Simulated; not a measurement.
The reference is CdSe in the zinc blende structure (space group F-43m, No. 216; a = 6.196 Å).

Levels (PAW): PBE (420 eV, no spin-orbit coupling); PBEsol (420 eV, spin-orbit coupling left out); HSE06 (420 eV, without spin-orbit coupling).

Levels that relaxed their own cell: PBE and PBEsol.

| level | band gap | lattice parameter a |
|---|---|---|
| PBE | 0.49 eV | 6.196 Å |
| PBEsol | 0.48 eV | 6.082 Å |
| HSE06 | 1.55 eV | – |

Measured: band gap 1.77 eV (0 K or low temperature; as listed in arXiv:1206.3780); lattice parameter a 6.077 Å (room temperature; as listed in arXiv:1206.3780).

Computed minus measured — band gap: PBE -1.28 eV, PBEsol -1.29 eV, HSE06 -0.22 eV (closest: HSE06); lattice parameter a: PBE +2.0 %, PBEsol +0.1 % (closest: PBEsol). Measured values not marked as corrected hold thermal and zero-point effects that the static-lattice runs lack. A measured gap can be an optical one, lowered by exciton binding. Levels without spin-orbit coupling miss its lowering of the gap, often about a third of the valence-band splitting.

Single points use the geometry relaxed with PBEsol. No phonon test of stability was made.
